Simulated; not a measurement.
**Response to strain in Cd**

Consider Cd in the hcp (Mg type) structure (space group P6_3/mmc, No. 194; a = 3.029 Å, c = 5.759 Å; relaxed with 0.1 eV smearing). Axes: x lies along a and z along c of the hexagonal cell.

Strains are applied to the cell and any free atomic positions relax.

All numbers come from PBE, no SOC.

Notes on the quantities. pressure: mean of the normal stresses, compression positive.

| variant | largest internal atomic displacement | shortest interatomic distance | pressure |
|---|---|---|---|
| base | – | 3.029 Å | 0.0 GPa |
| uniaxial strain ε_xx = −3.00 % | 0.035 Å | 2.939 Å | 1.8 GPa |
| uniaxial strain ε_xx = −2.50 % | 0.028 Å | 2.954 Å | 1.5 GPa |
| uniaxial strain ε_xx = −2.00 % | 0.023 Å | 2.969 Å | 1.1 GPa |
| uniaxial strain ε_xx = −1.50 % | 0.018 Å | 2.984 Å | 0.8 GPa |
| uniaxial strain ε_xx = +0.50 % | – | 3.033 Å | -0.2 GPa |
| uniaxial strain ε_xx = +1.00 % | [?] | [?] | [?] |
| uniaxial strain ε_xx = +1.50 % | 0.020 Å | 3.041 Å | -0.7 GPa |
| uniaxial strain ε_xx = +2.00 % | 0.027 Å | 3.045 Å | -0.8 GPa |
| uniaxial strain ε_xx = +3.00 % | 0.042 Å | 3.052 Å | -1.2 GPa |

### Question
Fill in the withheld entries from the trend.

### Answer

- uniaxial strain ε_xx = +1.00 %, largest internal atomic displacement: 0.013 Å
- uniaxial strain ε_xx = +1.00 %, shortest interatomic distance: 3.037 Å
- uniaxial strain ε_xx = +1.00 %, pressure: -0.5 GPa

Stability against distortions was not tested.
